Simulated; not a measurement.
Partial pair distribution functions of a relaxed model of amorphous germanium telluride (Ge₃₀Te₃₀), broadened by 0.06 Å; density 5.80 g/cm³. These are PBE-D3(BJ), scalar-relativistic without spin-orbit coupling, PAW (unnamed code default set, large-core Te) (plane waves to 420 eV) values and carry that method's errors.

Preparation: random packing, a CHGNet melt and quench, and a DFT relaxation. The hot cell started wider than the set density and was brought back towards it in steps. It is the lowest in DFT energy of 4 quenches. It is a model cell: composition and starting density were chosen by hand, and all elements were melted together. The geometry includes D3(BJ) dispersion. Its density started from a set value of 5.70 and ended at 5.80 g/cm³. The simulated quench (nominally 13 K/ps over its main leg) is rapid and tends to freeze in more defects than a deposited or slowly cooled glass has. One small periodic cell is one sample of the glass; other quenches scatter about these values. Volume and shape were free in the relaxation. On a 2×2×2 Γ-centred mesh force components of up to 0.21 eV/Å stay, since the relaxation ran on one k-point at (1/4, 1/4, 1/4).

```csv
r (Å),g Ge-Te,g Ge-Ge,g Te-Te
2.40,0.00,0.02,0.00
2.50,0.02,0.59,0.00
2.60,0.83,1.72,0.00
2.70,4.35,1.07,0.00
2.80,6.64,0.59,0.00
2.90,3.11,0.33,0.00
3.00,1.55,0.71,0.00
3.10,1.31,1.38,0.00
3.20,0.99,0.65,0.00
3.30,1.10,0.55,0.04
3.40,1.02,0.42,0.42
3.50,0.95,0.34,1.28
3.60,0.86,0.79,1.48
3.70,0.87,1.10,1.50
3.80,0.73,1.26,2.49
3.90,0.78,1.80,3.21
4.00,0.85,2.26,2.28
4.10,0.82,2.32,2.57
4.20,0.62,1.77,2.43
4.30,0.76,1.71,2.34
4.40,0.69,1.15,1.51
4.50,1.07,0.71,1.09
4.60,0.88,0.61,0.90
4.70,0.65,0.86,0.90
4.80,0.77,1.08,0.41
4.90,0.89,0.76,0.29
5.00,0.72,0.60,0.56
5.10,0.68,0.62,0.46
5.20,0.78,0.64,0.38
5.30,0.76,0.65,0.43
5.40,0.76,0.74,0.63
5.50,0.86,0.58,0.56
5.60,0.80,1.02,0.62
5.70,0.81,1.33,0.65
5.80,1.06,0.90,0.96
```

Within 3.18 Å each Ge has 3.17 Te neighbours on average.
